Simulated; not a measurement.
Consider this model of molten Ta₁₆O₄₂Ge. The frame is taken from the liquid, at a set temperature of 2600 K (mean kinetic temperature of the stretch 2651 K), run with the CHGNet potential and a short-range wall. O atoms were pushed apart under 1.9 Å during the dynamics, to hinder bonds among them. The volume is set by the preparation, not predicted. It is a model cell: composition and starting density were chosen by hand, and all elements were melted together. The stretch lasted under a few ps.

```yaml
crystal:
  lattice:
    - [9.41935, 0.00000, 0.00000]
    - [0.00000, 9.41935, 0.00000]
    - [0.00000, 0.00000, 9.41935]
  atoms:
    - { symbol: Ta, position: [0.41261, 0.59689, 0.57760] }
    - { symbol: Ta, position: [0.43724, 0.81228, 0.17167] }
    - { symbol: Ta, position: [0.04567, 0.47754, 0.18017] }
    - { symbol: Ta, position: [0.58659, 0.20663, 0.20688] }
    - { symbol: Ta, position: [0.97977, 0.28044, 0.52684] }
    - { symbol: Ta, position: [0.39201, 0.45869, 0.23460] }
    - { symbol: Ta, position: [0.47125, 0.02812, 0.88910] }
    - { symbol: Ta, position: [0.78087, 0.72007, 0.35907] }
    - { symbol: Ta, position: [0.92825, 0.79122, 0.85416] }
    - { symbol: Ta, position: [0.64858, 0.03956, 0.55688] }
    - { symbol: Ta, position: [0.01520, 0.89812, 0.54807] }
    - { symbol: Ta, position: [0.28072, 0.08841, 0.40605] }
    - { symbol: Ta, position: [0.19976, 0.37916, 0.84902] }
    - { symbol: Ta, position: [0.04071, 0.08545, 0.05898] }
    - { symbol: Ta, position: [0.70236, 0.54027, 0.06884] }
    - { symbol: Ta, position: [0.71541, 0.46160, 0.66719] }
    - { symbol: O, position: [0.07043, 0.88802, 0.99076] }
    - { symbol: O, position: [0.72271, 0.57580, 0.47258] }
    - { symbol: O, position: [0.06970, 0.50396, 0.92166] }
    - { symbol: O, position: [0.62607, 0.01687, 0.74863] }
    - { symbol: O, position: [0.86446, 0.97303, 0.86635] }
    - { symbol: O, position: [0.72007, 0.44345, 0.86819] }
    - { symbol: O, position: [0.57390, 0.20372, 0.00316] }
    - { symbol: O, position: [0.19137, 0.46296, 0.29176] }
    - { symbol: O, position: [0.52847, 0.36640, 0.64319] }
    - { symbol: O, position: [0.42287, 0.44198, 0.43537] }
    - { symbol: O, position: [0.79980, 0.65896, 0.93922] }
    - { symbol: O, position: [0.65917, 0.86571, 0.46227] }
    - { symbol: O, position: [0.16161, 0.24857, 0.40849] }
    - { symbol: O, position: [0.22874, 0.93923, 0.53494] }
    - { symbol: O, position: [0.95536, 0.41315, 0.38372] }
    - { symbol: O, position: [0.12620, 0.05325, 0.23140] }
    - { symbol: O, position: [0.88262, 0.60374, 0.17265] }
    - { symbol: O, position: [0.33159, 0.90511, 0.95149] }
    - { symbol: O, position: [0.31815, 0.51801, 0.75313] }
    - { symbol: O, position: [0.95652, 0.80896, 0.39007] }
    - { symbol: O, position: [0.67238, 0.37739, 0.18733] }
    - { symbol: O, position: [0.67416, 0.11111, 0.34566] }
    - { symbol: O, position: [0.08339, 0.22949, 0.69624] }
    - { symbol: O, position: [0.55985, 0.57362, 0.22781] }
    - { symbol: O, position: [0.41973, 0.96514, 0.31116] }
    - { symbol: O, position: [0.92254, 0.08264, 0.53868] }
    - { symbol: O, position: [0.39158, 0.25108, 0.26133] }
    - { symbol: O, position: [0.38942, 0.71503, 0.42084] }
    - { symbol: O, position: [0.28364, 0.67514, 0.12625] }
    - { symbol: O, position: [0.57882, 0.63255, 0.66559] }
    - { symbol: O, position: [0.56047, 0.70677, 0.99765] }
    - { symbol: O, position: [0.17095, 0.21487, 0.98560] }
    - { symbol: O, position: [0.55497, 0.97468, 0.06206] }
    - { symbol: O, position: [0.46866, 0.12671, 0.49566] }
    - { symbol: O, position: [0.83254, 0.82817, 0.65532] }
    - { symbol: O, position: [0.65364, 0.83888, 0.23232] }
    - { symbol: O, position: [0.94595, 0.48379, 0.65417] }
    - { symbol: O, position: [0.38822, 0.43671, 0.00823] }
    - { symbol: O, position: [0.75052, 0.25726, 0.60668] }
    - { symbol: O, position: [0.35085, 0.20009, 0.79683] }
    - { symbol: O, position: [0.95737, 0.31298, 0.11247] }
    - { symbol: O, position: [0.08062, 0.79842, 0.72563] }
    - { symbol: Ge, position: [0.49752, 0.34855, 0.86272] }
```

The numbers are results of PBE, scalar-relativistic without spin-orbit coupling (plane waves to 420 eV, PAW), not measurements. Sampling: the zone centre alone; Fermi-Dirac width 0.1 eV; no spin polarisation.

Task: What static pressure (without the ions' kinetic part) does the frame have on this sampling and cutoff?

Result: -2.75 GPa

Task: Give the DFT forces beside those of the CHGNet potential, and the mean absolute difference of the components.

Result: 
```json
[
 {"atom": "Ta1", "Fx": "-0.05", "Fy": "-2.42", "Fz": "-2.26", "Fx CHGNet": "-0.68", "Fy CHGNet": "-2.21", "Fz CHGNet": "-2.08"},
 {"atom": "Ta2", "Fx": "1.98", "Fy": "-2.03", "Fz": "-2.25", "Fx CHGNet": "1.12", "Fy CHGNet": "-1.80", "Fz CHGNet": "-2.30"},
 {"atom": "Ta3", "Fx": "-5.96", "Fy": "-1.74", "Fz": "-2.71", "Fx CHGNet": "-5.44", "Fy CHGNet": "-2.43", "Fz CHGNet": "-3.22"},
 {"atom": "Ta4", "Fx": "-1.12", "Fy": "-4.18", "Fz": "0.23", "Fx CHGNet": "-1.50", "Fy CHGNet": "-3.78", "Fz CHGNet": "0.58"},
 {"atom": "Ta5", "Fx": "0.13", "Fy": "2.23", "Fz": "3.38", "Fx CHGNet": "0.17", "Fy CHGNet": "2.45", "Fz CHGNet": "2.86"},
 {"atom": "Ta6", "Fx": "-1.30", "Fy": "3.24", "Fz": "0.93", "Fx CHGNet": "-1.57", "Fy CHGNet": "2.68", "Fz CHGNet": "0.44"},
 {"atom": "Ta7", "Fx": "-1.00", "Fy": "0.07", "Fz": "1.65", "Fx CHGNet": "-1.50", "Fy CHGNet": "0.66", "Fz CHGNet": "0.72"},
 {"atom": "Ta8", "Fx": "-4.82", "Fy": "1.94", "Fz": "-1.22", "Fx CHGNet": "-4.53", "Fy CHGNet": "1.55", "Fz CHGNet": "-1.19"},
 {"atom": "Ta9", "Fx": "-0.12", "Fy": "3.22", "Fz": "-0.38", "Fx CHGNet": "-0.61", "Fy CHGNet": "2.41", "Fz CHGNet": "-0.54"},
 {"atom": "Ta10", "Fx": "0.61", "Fy": "1.87", "Fz": "-3.39", "Fx CHGNet": "-0.13", "Fy CHGNet": "2.44", "Fz CHGNet": "-3.54"},
 {"atom": "Ta11", "Fx": "-0.24", "Fy": "0.56", "Fz": "6.47", "Fx CHGNet": "0.83", "Fy CHGNet": "1.36", "Fz CHGNet": "6.32"},
 {"atom": "Ta12", "Fx": "2.46", "Fy": "-0.84", "Fz": "0.44", "Fx CHGNet": "2.04", "Fy CHGNet": "-1.03", "Fz CHGNet": "0.80"},
 {"atom": "Ta13", "Fx": "-2.19", "Fy": "-1.18", "Fz": "-1.94", "Fx CHGNet": "-1.73", "Fy CHGNet": "-0.94", "Fz CHGNet": "-2.06"},
 {"atom": "Ta14", "Fx": "1.31", "Fy": "-1.95", "Fz": "-0.87", "Fx CHGNet": "0.96", "Fy CHGNet": "-1.39", "Fz CHGNet": "-0.41"},
 {"atom": "Ta15", "Fx": "-1.77", "Fy": "6.22", "Fz": "-4.15", "Fx CHGNet": "-1.70", "Fy CHGNet": "4.88", "Fz CHGNet": "-3.38"},
 {"atom": "Ta16", "Fx": "3.03", "Fy": "-0.45", "Fz": "-2.40", "Fx CHGNet": "2.51", "Fy CHGNet": "-0.50", "Fz CHGNet": "-2.26"},
 {"atom": "O17", "Fx": "-0.90", "Fy": "1.64", "Fz": "1.43", "Fx CHGNet": "-1.27", "Fy CHGNet": "2.16", "Fz CHGNet": "1.39"},
 {"atom": "O18", "Fx": "0.64", "Fy": "-0.74", "Fz": "-0.48", "Fx CHGNet": "0.79", "Fy CHGNet": "-0.58", "Fz CHGNet": "-0.51"},
 {"atom": "O19", "Fx": "0.98", "Fy": "-0.77", "Fz": "1.96", "Fx CHGNet": "0.88", "Fy CHGNet": "-0.60", "Fz CHGNet": "2.00"},
 {"atom": "O20", "Fx": "-2.25", "Fy": "-0.80", "Fz": "1.42", "Fx CHGNet": "-2.19", "Fy CHGNet": "-0.62", "Fz CHGNet": "1.38"},
 {"atom": "O21", "Fx": "-0.24", "Fy": "1.36", "Fz": "1.86", "Fx CHGNet": "0.51", "Fy CHGNet": "1.20", "Fz CHGNet": "2.27"},
 {"atom": "O22", "Fx": "-2.09", "Fy": "-1.38", "Fz": "1.76", "Fx CHGNet": "-1.97", "Fy CHGNet": "-1.50", "Fz CHGNet": "1.78"},
 {"atom": "O23", "Fx": "-1.05", "Fy": "0.90", "Fz": "-3.79", "Fx CHGNet": "-0.62", "Fy CHGNet": "0.70", "Fz CHGNet": "-3.25"},
 {"atom": "O24", "Fx": "4.23", "Fy": "0.46", "Fz": "1.24", "Fx CHGNet": "4.38", "Fy CHGNet": "0.92", "Fz CHGNet": "1.24"},
 {"atom": "O25", "Fx": "0.11", "Fy": "0.86", "Fz": "3.03", "Fx CHGNet": "0.40", "Fy CHGNet": "1.45", "Fz CHGNet": "2.71"},
 {"atom": "O26", "Fx": "-0.14", "Fy": "1.13", "Fz": "0.23", "Fx CHGNet": "0.05", "Fy CHGNet": "1.31", "Fz CHGNet": "0.27"},
 {"atom": "O27", "Fx": "1.85", "Fy": "0.97", "Fz": "-0.59", "Fx CHGNet": "2.08", "Fy CHGNet": "1.49", "Fz CHGNet": "-0.88"},
 {"atom": "O28", "Fx": "0.49", "Fy": "0.61", "Fz": "2.50", "Fx CHGNet": "0.95", "Fy CHGNet": "-0.22", "Fz CHGNet": "1.91"},
 {"atom": "O29", "Fx": "-0.82", "Fy": "-1.26", "Fz": "2.23", "Fx CHGNet": "-0.83", "Fy CHGNet": "-1.39", "Fz CHGNet": "2.29"},
 {"atom": "O30", "Fx": "-2.25", "Fy": "1.28", "Fz": "-1.04", "Fx CHGNet": "-2.44", "Fy CHGNet": "1.51", "Fz CHGNet": "-0.85"},
 {"atom": "O31", "Fx": "-0.20", "Fy": "1.05", "Fz": "-2.56", "Fx CHGNet": "-0.68", "Fy CHGNet": "1.35", "Fz CHGNet": "-2.54"},
 {"atom": "O32", "Fx": "-0.20", "Fy": "-0.12", "Fz": "-0.31", "Fx CHGNet": "0.06", "Fy CHGNet": "-0.37", "Fz CHGNet": "-0.32"},
 {"atom": "O33", "Fx": "-1.18", "Fy": "0.78", "Fz": "2.13", "Fx CHGNet": "-1.61", "Fy CHGNet": "1.00", "Fz CHGNet": "2.10"},
 {"atom": "O34", "Fx": "1.54", "Fy": "0.67", "Fz": "-0.61", "Fx CHGNet": "1.44", "Fy CHGNet": "0.56", "Fz CHGNet": "-0.33"},
 {"atom": "O35", "Fx": "-1.45", "Fy": "-0.53", "Fz": "-0.54", "Fx CHGNet": "-1.38", "Fy CHGNet": "-0.44", "Fz CHGNet": "-0.52"},
 {"atom": "O36", "Fx": "0.96", "Fy": "-1.16", "Fz": "-2.54", "Fx CHGNet": "0.66", "Fy CHGNet": "-1.43", "Fz CHGNet": "-2.59"},
 {"atom": "O37", "Fx": "0.84", "Fy": "-2.12", "Fz": "0.68", "Fx CHGNet": "1.97", "Fy CHGNet": "-1.38", "Fz CHGNet": "0.54"},
 {"atom": "O38", "Fx": "2.07", "Fy": "0.45", "Fz": "-0.37", "Fx CHGNet": "1.97", "Fy CHGNet": "0.60", "Fz CHGNet": "-0.29"},
 {"atom": "O39", "Fx": "1.55", "Fy": "2.98", "Fz": "1.27", "Fx CHGNet": "1.53", "Fy CHGNet": "2.86", "Fz CHGNet": "1.50"},
 {"atom": "O40", "Fx": "-0.90", "Fy": "2.18", "Fz": "-0.08", "Fx CHGNet": "-0.60", "Fy CHGNet": "2.45", "Fz CHGNet": "-0.32"},
 {"atom": "O41", "Fx": "-2.02", "Fy": "-0.36", "Fz": "-2.81", "Fx CHGNet": "-1.81", "Fy CHGNet": "-0.30", "Fz CHGNet": "-2.94"},
 {"atom": "O42", "Fx": "-0.03", "Fy": "-2.88", "Fz": "-1.35", "Fx CHGNet": "0.00", "Fy CHGNet": "-3.47", "Fz CHGNet": "-1.20"},
 {"atom": "O43", "Fx": "1.04", "Fy": "-0.10", "Fz": "-1.62", "Fx CHGNet": "0.79", "Fy CHGNet": "-0.75", "Fz CHGNet": "-1.85"},
 {"atom": "O44", "Fx": "-0.20", "Fy": "-0.35", "Fz": "1.00", "Fx CHGNet": "0.01", "Fy CHGNet": "-0.33", "Fz CHGNet": "0.30"},
 {"atom": "O45", "Fx": "1.70", "Fy": "-0.10", "Fz": "2.11", "Fx CHGNet": "2.18", "Fy CHGNet": "0.00", "Fz CHGNet": "2.62"},
 {"atom": "O46", "Fx": "0.75", "Fy": "0.76", "Fz": "1.06", "Fx CHGNet": "0.87", "Fy CHGNet": "0.79", "Fz CHGNet": "1.14"},
 {"atom": "O47", "Fx": "0.17", "Fy": "-1.97", "Fz": "2.07", "Fx CHGNet": "0.17", "Fy CHGNet": "-1.45", "Fz CHGNet": "2.41"},
 {"atom": "O48", "Fx": "-0.50", "Fy": "-0.58", "Fz": "0.18", "Fx CHGNet": "-0.26", "Fy CHGNet": "-0.91", "Fz CHGNet": "0.10"},
 {"atom": "O49", "Fx": "-0.26", "Fy": "0.68", "Fz": "0.91", "Fx CHGNet": "-0.37", "Fy CHGNet": "0.54", "Fz CHGNet": "1.04"},
 {"atom": "O50", "Fx": "-0.64", "Fy": "-0.85", "Fz": "2.37", "Fx CHGNet": "-0.37", "Fy CHGNet": "-1.06", "Fz CHGNet": "2.34"},
 {"atom": "O51", "Fx": "2.11", "Fy": "0.11", "Fz": "-0.80", "Fx CHGNet": "1.84", "Fy CHGNet": "-0.35", "Fz CHGNet": "-1.31"},
 {"atom": "O52", "Fx": "1.68", "Fy": "-3.88", "Fz": "0.21", "Fx CHGNet": "1.57", "Fy CHGNet": "-3.77", "Fz CHGNet": "0.10"},
 {"atom": "O53", "Fx": "-2.91", "Fy": "-2.18", "Fz": "-0.70", "Fx CHGNet": "-2.60", "Fy CHGNet": "-2.24", "Fz CHGNet": "-0.84"},
 {"atom": "O54", "Fx": "-0.22", "Fy": "-1.29", "Fz": "-0.60", "Fx CHGNet": "-0.44", "Fy CHGNet": "-1.17", "Fz CHGNet": "-0.05"},
 {"atom": "O55", "Fx": "1.65", "Fy": "1.05", "Fz": "-0.88", "Fx CHGNet": "1.43", "Fy CHGNet": "0.75", "Fz CHGNet": "-0.75"},
 {"atom": "O56", "Fx": "2.76", "Fy": "0.58", "Fz": "1.84", "Fx CHGNet": "2.88", "Fy CHGNet": "0.14", "Fz CHGNet": "1.98"},
 {"atom": "O57", "Fx": "0.55", "Fy": "-0.62", "Fz": "0.39", "Fx CHGNet": "0.83", "Fy CHGNet": "-0.46", "Fz CHGNet": "0.71"},
 {"atom": "O58", "Fx": "1.53", "Fy": "-0.10", "Fz": "-2.47", "Fx CHGNet": "1.08", "Fy CHGNet": "-0.19", "Fz CHGNet": "-2.43"},
 {"atom": "Ge59", "Fx": "0.28", "Fy": "-0.96", "Fz": "-1.24", "Fx CHGNet": "-0.09", "Fy CHGNet": "-1.12", "Fz CHGNet": "-1.06"}
]
```
(forces in eV/Å)
Mean absolute difference 0.291 eV/Å against an r.m.s. DFT component of 1.84 eV/Å.
